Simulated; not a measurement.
An input for tetragonal PbTiO3 (0 0 1) on cubic SrTiO3 (0 0 1) (film strained to the substrate, faces as cut):

Input:
```yaml
crystal:
  lattice:
    - [3.936793, 0.0, 0.123223162]
    - [0.0, 3.936793, -0.034565997]
    - [2.229571412, 0.398050229, 30.434235359]
  atoms:
    - { symbol: Sr, position: [1.031613608, 0.971831496, 0.112435407] }
    - { symbol: Ti, position: [0.605333885, 0.4696761, 0.042384119] }
    - { symbol: O, position: [1.095383592, 0.463608792, 0.031348646] }
    - { symbol: O, position: [0.593804588, 0.965858986, 0.033754331] }
    - { symbol: O, position: [0.54522377, 0.468142774, 0.10077849] }
    - { symbol: Sr, position: [0.909003218, 0.965869189, 0.250061874] }
    - { symbol: Ti, position: [0.472270517, 0.469056005, 0.178102784] }
    - { symbol: O, position: [0.982555318, 0.469412522, 0.168563505] }
    - { symbol: O, position: [0.482045193, 0.968834587, 0.168640164] }
    - { symbol: O, position: [0.423520217, 0.467012759, 0.236901309] }
    - { symbol: Sr, position: [0.811755359, 0.951241745, 0.386579189] }
    - { symbol: Ti, position: [0.358420197, 0.462420821, 0.314860969] }
    - { symbol: O, position: [0.864695493, 0.464745766, 0.305243097] }
    - { symbol: O, position: [0.363385014, 0.96462015, 0.30520805] }
    - { symbol: O, position: [0.309758535, 0.462773473, 0.373745993] }
    - { symbol: Ti, position: [0.282379967, 0.429232316, 0.449062934] }
    - { symbol: O, position: [0.751817772, 0.458476085, 0.439226331] }
    - { symbol: O, position: [0.260186174, 0.967113004, 0.439228584] }
    - { symbol: Pb, position: [0.609625744, 0.95359771, 0.634714169] }
    - { symbol: Ti, position: [0.161917843, 0.454944971, 0.568728022] }
    - { symbol: O, position: [0.205349972, 0.456222227, 0.511967212] }
    - { symbol: O, position: [0.148393578, 0.954959732, 0.586164997] }
    - { symbol: O, position: [0.648252666, 0.454883826, 0.586150944] }
    - { symbol: Pb, position: [0.465829486, 0.952416578, 0.79558028] }
    - { symbol: Ti, position: [0.023325401, 0.453649193, 0.728873846] }
    - { symbol: O, position: [0.071028042, 0.454479223, 0.672457396] }
    - { symbol: O, position: [0.007962088, 0.953425942, 0.74670578] }
    - { symbol: O, position: [0.507402649, 0.453485955, 0.746628349] }
    - { symbol: Pb, position: [0.262161285, 0.96501519, 0.960465964] }
    - { symbol: Ti, position: [0.837133547, 0.458137874, 0.89168778] }
    - { symbol: O, position: [0.896109307, 0.456275613, 0.835228087] }
    - { symbol: O, position: [0.808851497, 0.959048718, 0.909640929] }
    - { symbol: O, position: [0.313204278, 0.459381213, 0.909779997] }
basis:
  ecutwfc: 420
  ecutrho_ratio: 4
  xc_grid: 2
kpoints:
  mp_grid: { grid: [6, 6, 1] }
hamiltonian:
  xc: pbe
  dispersion: none
  pseudopotentials: { kind: paw }
scf:
  n_extra_bands: 38
  occupations: { method: fermi_dirac, width: 0.05 }
output:
  forces: true
  stress: true
  eigenstates:
    kpoints:
      - [0, 0, 0]
      - [0.5, 0, 0]
      - [0, 0.5, 0]
      - [0.5, 0.5, 0]
    e_range: [-3.5, 3.5]
    localisation: true
relax:
  f_tol: 0.04
  max_steps: 70
  cell: { fix: [a, b, gamma], stress_tol: 0.3 }
```

Computed with PBE (plane waves to 420 eV, PAW). No spin–orbit coupling; the runs are not spin-polarised. Its k-point mesh 6×6×1, Fermi–Dirac width 0.05 eV.

Q: What does the end of the output print (band table and long remarks left out, numbers rounded to eight decimals)?

A: 
```
SCF converged after 6 iterations
Free energy (F): -75238.230446 eV
Harris-Foulkes:  -75238.230446 eV  (|F-HF|=2.36e-9)
Internal energy: -75238.230446 eV  (E = F + TS)
E sigma→0 (E₀):  -75238.230446 eV
Entropy (-TS):   0.000000 eV (0.000 meV/atom)
Fermi energy:    9.071591 eV
--- Per-component energies (eV) ---
  E_band       = -1896.901836
  E_kinetic    = 6995.524853
  E_local      = -20444.522631  (includes V_loc(G=0)·N_el)
  E_nonlocal   = 2638.706188
  E_hartree    = 7770.107158
  E_xc         = -3352.060024
  E_vxc        = -3634.302561  (∫ρ·V_xc dr)
  E_paw        = -49767.399351  (= ΣΔE_a)
  E_vpaw       = -2992.570190  (= ΣTr[D̂ρ^β])
  E_aug_tail   = 0.049511  (compensation charges beyond the density's cutoff)
  E_ewald      = -19078.636150
  E_smearing   = 0.000000  (= −TS)
  E_closure    = 0.000000  (closes the sum)
  Σ components = -75238.230446   (vs F -75238.230446, Δ=0.00e0)
--- Forces (eV/Å), atoms counted from 1 ---
  atom   1  Sr    -0.01779363     0.00299879     0.00259053
  atom   2  Ti    -0.02510255    -0.00118592    -0.02380951
  atom   3  O      0.01476547     0.00182587     0.00221613
  atom   4  O     -0.00034712    -0.00103218    -0.01186985
  atom   5  O      0.01267951    -0.00100864     0.03478563
  atom   6  Sr    -0.00309198    -0.00376667     0.00854585
  atom   7  Ti     0.01701738    -0.00120149    -0.00794278
  atom   8  O     -0.01160225    -0.00026118    -0.00040947
  atom   9  O      0.00382155    -0.00005029    -0.00334208
  atom  10  O     -0.00189954     0.00220933     0.00334585
  atom  11  Sr     0.01109691     0.00306529    -0.00173705
  atom  12  Ti     0.00841595    -0.00860853    -0.01413924
  atom  13  O     -0.00013884     0.00199132    -0.00026204
  atom  14  O     -0.00206229     0.00737960    -0.00096178
  atom  15  O     -0.01231207     0.00106699     0.00238850
  atom  16  Ti    -0.01831286     0.00645636     0.02128187
  atom  17  O      0.00788689    -0.00100954     0.00008432
  atom  18  O      0.00152674    -0.00726012    -0.00129608
  atom  19  Pb     0.00011343     0.00020759     0.02077427
  atom  20  Ti     0.02385548    -0.00323094     0.00324188
  atom  21  O     -0.00527605    -0.00008115    -0.01508472
  atom  22  O     -0.00395490     0.00189694    -0.00354648
  atom  23  O     -0.01045344     0.00017776    -0.00339067
  atom  24  Pb    -0.01758111     0.00264973     0.00573917
  atom  25  Ti    -0.00325071     0.00075350     0.01279385
  atom  26  O      0.00336877    -0.00023931    -0.03152650
  atom  27  O      0.02196079    -0.00032798     0.00009167
  atom  28  O      0.00148905    -0.00369061     0.00055996
  atom  29  Pb     0.00359369     0.00384331     0.00631739
  atom  30  Ti    -0.03468954     0.00485600     0.02228960
  atom  31  O     -0.00058165     0.00067833    -0.02360274
  atom  32  O      0.00792586    -0.00508618    -0.00886974
  atom  33  O      0.02892452    -0.00401327     0.00474567
  max |Σ_I F_I| component: 8.56e-6 eV/Å
--- Stress (GPa, compression-positive) ---
       -4.280528      -0.029668      -0.127047
       -0.029668      -4.314682       0.036846
       -0.127047       0.036846      -0.045540
  P = ⅓ Tr σ = -2.8802 GPa (-28.802 kbar)
--- Relaxed structure (8 steps of the walk, 7 accepted, 1 SCFs on fresh bases) ---
  F+E_penalty+E_count = -75238.23044595 eV   max|allowed force component| = 3.479e-2 eV/Å   (the final SCF, on the basis selected at the relaxed cell)
  cell:  # Å, volume = 462.9214 Å³
    - [3.93491384, 0.00049856, 0.17313549]
    - [0.00035769, 3.93669810, -0.04406660]
    - [2.62812853, 0.32095003, 29.99613037]
  atoms:
    - { symbol: Sr, position: [1.09233127, 0.96360522, 0.10995451] }
    - { symbol: Ti, position: [0.66319475, 0.46365051, 0.03897476] }
    - { symbol: O, position: [1.15747806, 0.45893802, 0.02707486] }
    - { symbol: O, position: [0.65573998, 0.95927353, 0.02746333] }
    - { symbol: O, position: [0.59855831, 0.46263204, 0.09781038] }
    - { symbol: Sr, position: [0.94867345, 0.96428698, 0.24937844] }
    - { symbol: Ti, position: [0.52161632, 0.46405239, 0.17662571] }
    - { symbol: O, position: [1.03328323, 0.46350654, 0.16673411] }
    - { symbol: O, position: [0.53354953, 0.96346701, 0.16675043] }
    - { symbol: O, position: [0.46249002, 0.46398711, 0.23605094] }
    - { symbol: Sr, position: [0.81840349, 0.95453772, 0.38756395] }
    - { symbol: Ti, position: [0.38437259, 0.46219545, 0.31523759] }
    - { symbol: O, position: [0.89161758, 0.46542809, 0.30549994] }
    - { symbol: O, position: [0.39137891, 0.96500920, 0.30547797] }
    - { symbol: O, position: [0.32180216, 0.46579389, 0.37471101] }
    - { symbol: Ti, position: [0.28022533, 0.42991287, 0.45148210] }
    - { symbol: O, position: [0.74716845, 0.46284420, 0.44103089] }
    - { symbol: O, position: [0.25723335, 0.97293546, 0.44100199] }
    - { symbol: Pb, position: [0.56119099, 0.95710924, 0.63980013] }
    - { symbol: Ti, position: [0.12802410, 0.45641026, 0.57293791] }
    - { symbol: O, position: [0.18938589, 0.45494011, 0.51535414] }
    - { symbol: O, position: [0.11019373, 0.95730272, 0.59066473] }
    - { symbol: O, position: [0.61039034, 0.45726348, 0.59064808] }
    - { symbol: Pb, position: [0.40098233, 0.95841008, 0.79768303] }
    - { symbol: Ti, position: [-0.03277006, 0.45823496, 0.73087104] }
    - { symbol: O, position: [0.02493925, 0.45798856, 0.67364495] }
    - { symbol: O, position: [-0.05233101, 0.95852972, 0.74820100] }
    - { symbol: O, position: [0.44861200, 0.45869015, 0.74817449] }
    - { symbol: Pb, position: [0.23113849, 0.96016195, 0.95935825] }
    - { symbol: Ti, position: [0.80581289, 0.45934679, 0.88864550] }
    - { symbol: O, position: [0.86347632, 0.45906622, 0.83142922] }
    - { symbol: O, position: [0.78047812, 0.96020213, 0.90740800] }
    - { symbol: O, position: [0.28105965, 0.46013794, 0.90725617] }
```

Cost: around 22 core-minutes (rough).
